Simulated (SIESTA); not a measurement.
Short convergence ladders for PbI₂ (P3m1, 3 atoms in the cell)

```
PbI2
1.0
    2.29140    -3.96882     0.00000
    2.29140     3.96882     0.00000
    0.00000     0.00000     7.01490
Pb I
1 2
Direct
  0.00000   0.00000   0.00713
  0.33333   0.66667   0.26800
  0.66667   0.33333   0.73200
```

Base method: GGA PBE, numerical atomic orbitals TZP, PseudoDojo PBE standard norm-conserving potentials (rewritten from UPF to PSML) in SIESTA.

Base settings: XC.functional = GGA; XC.authors = PBE; potentials = PseudoDojo PBE standard; PAO.BasisSize = TZP; PAO.EnergyShift = 0.01 Ry; MeshCutoff = 400 Ry; kgrid.MonkhorstPack = 2 2 2; OccupationFunction = FD; ElectronicTemperature = 116.05 K; MaxSCFIterations = 150.

**The cutoff with the base's potential files**

The second cell is the first with its lattice scaled by 0.98.

The mesh stays at the base's, so the ladder's end is converged at best in this setting alone.

Only quantities that move along the ladder and can be compared are tabulated; the gap is left out on so coarse a mesh.

```tsv
MeshCutoff	free energy less the last step's (meV/atom)	energy of the compressed cell less the first (meV/atom)
180 Ry (202 Ry used)	-1.64	32.63
280 Ry (281 Ry used)	-0.81	33.56
340 Ry (359 Ry used)	-0.31	33.52
600 Ry (632 Ry used)	-0.05	33.49
800 Ry (809 Ry used)	0.00	33.49
```

Coarsest MeshCutoff that holds the free energy within 0.5 meV/atom of the last step, with all finer ones: 340 Ry (359 Ry used); the step before is off by 0.81 meV/atom.

Coarsest MeshCutoff that holds the energy of the compressed cell less the first within 0.2 meV/atom of the last step, with all finer ones: 280 Ry (281 Ry used); the step before is off by 0.86 meV/atom.

The energy difference between the two cells stays within 1 meV/atom of the last step's from 180 Ry on, the total only from 280 Ry on: much of the error is common to both cells and cancels.

**The cutoff for other potential files**

Level: DFT, GGA PBE, numerical atomic orbitals TZP, PseudoDojo PBE stringent norm-conserving potentials (rewritten from UPF to PSML).

In this ladder: pseudopotentials = PseudoDojo PBE stringent.

With these files the energy falls on compression and the pressure is about -5.4 GPa, where the standard files at the same basis size give a rise and 0.97 GPa. Two sets of files for one functional should not differ so much: this combination of potentials and basis is unsound, and its rows show only how the values move with the grid, not how PbI₂ responds to compression.

The second cell is the first with its lattice scaled by 0.98.

The mesh stays at the base's, so the ladder's end is converged at best in this setting alone.

Only quantities that move along the ladder and can be compared are tabulated; the gap is left out on so coarse a mesh.

| MeshCutoff | free energy less the last step's (meV/atom) | energy of the compressed cell less the first (meV/atom) | pressure (GPa) | largest difference of a force vector from the last step's (eV/Å) |
|---|---|---|---|---|
| 180 Ry (202 Ry used) | -17.38 | -76.90 | -5.17 | 0.117 |
| 220 Ry (227 Ry used) | -10.68 | -67.98 | -5.22 | 0.068 |
| 280 Ry (281 Ry used) | -8.98 | -67.68 | -5.41 | 0.043 |
| 340 Ry (359 Ry used) | -4.39 | -67.37 | -5.54 | 0.112 |
| 400 Ry (404 Ry used) | -4.20 | -66.10 | -5.44 | 0.095 |
| 480 Ry (512 Ry used) | -2.40 | -66.59 | -5.30 | 0.035 |
| 600 Ry (632 Ry used) | -1.91 | -65.42 | -5.42 | 0.009 |
| 800 Ry (809 Ry used) | 0.00 | -67.20 | -5.32 | 0.000 |

Coarsest MeshCutoff that holds the pressure within 0.2 GPa of the last step, with all finer ones: 400 Ry (404 Ry used); the step before is off by 0.22 GPa.

Coarsest MeshCutoff that holds the forces within 0.02 eV/Å of the last step, with all finer ones: 600 Ry (632 Ry used); the step before is off by 0.035 eV/Å.

State of the free energy at the end of the ladder: still drifting one way, by 2.4 meV/atom over the last two steps, so the last step is no safe reference.

Two neighbours can agree and both be off: 340 Ry and 400 Ry differ by 0.19 meV/atom in the free energy, yet lie about 4.2 meV/atom from the last step.

**The setting basis size**

Moved along: PAO.BasisSize.

The second cell is the first with its lattice scaled by 0.98.

The mesh stays at the base's, so the ladder's end is converged at best in this setting alone.

The sets are ordered by size and need not be nested.

Only quantities that move along the ladder and can be compared are tabulated; the gap is left out on so coarse a mesh.

| basis (functions) | energy of the compressed cell less the first (meV/atom) | pressure (GPa) | largest difference of a force vector from the last step's (eV/Å) |
|---|---|---|---|
| SZ (17) | 55.79 | 2.29 | 0.236 |
| DZ (29) | 48.54 | 1.83 | 0.104 |
| SZP (32) | 35.72 | 1.14 | 0.128 |
| DZP (44) | 33.85 | 0.98 | 0.022 |
| TZP (56) | 33.51 | 0.97 | 0.000 |

Coarsest basis (functions) that holds the pressure within 0.05 GPa of the last step, with all finer ones: DZP (44); the step before is off by 0.17 GPa.

Coarsest basis (functions) that holds the forces within 0.02 eV/Å: not settled: the last two steps still differ by 0.022 eV/Å, over half the tolerance, so the ladder does not show it.

Coarsest basis (functions) that holds the energy of the compressed cell less the first within 1 meV/atom of the last step, with all finer ones: DZP (44); the step before is off by 2.2 meV/atom.

On the base run: the starting cell has typed, rounded lattice constants, without a prior relaxation at this level. Its lattice was rescaled by up to half a per cent. One atom was moved a little off its site on purpose. Values carry the incompleteness of an atom-centred basis.

Left out of this page: 1 run of the series failed or unconverged.
